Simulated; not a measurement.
## Effect of S on a Se site, symmetric start on Se

Base system: a 12-atom supercell of Se (space group P3_121, No. 152; a = 4.0394 Å, c = 5.1207 Å; made of chains) at its relaxed geometry.

One thing is altered: one Se atom is replaced by S, atoms relaxed at fixed cell.

The values are results of PBEsol, PAW, 420 eV (scalar-relativistic without spin-orbit coupling), not measurements. Settings: 6×6×6 k-points, 0.01 eV Fermi–Dirac smearing.

```yaml
energy_gained_by_relaxation: 0.14 eV
largest_displacement_of_a_host_atom_from_its_site_in_the_perfect_cell: 0.06 Å
shift_of_the_substituted_atom_off_its_lattice_site: 0.16 Å
```

Cost of the whole job for the changed cell (relaxation, final SCF and bands): roughly 14 core-minutes.

In so small a cell the defect repeats every few ångströms: this is an ordered compound, not a dilute defect. The defect started on the symmetric site and kept its symmetry, so it may sit on a saddle. The starting moment on S died away, as expected where S replaces Se, which has the same number of valence electrons. No dispersion term is included in the PBEsol runs. The defect cell is spin-polarised and ends with 0.0 μB.
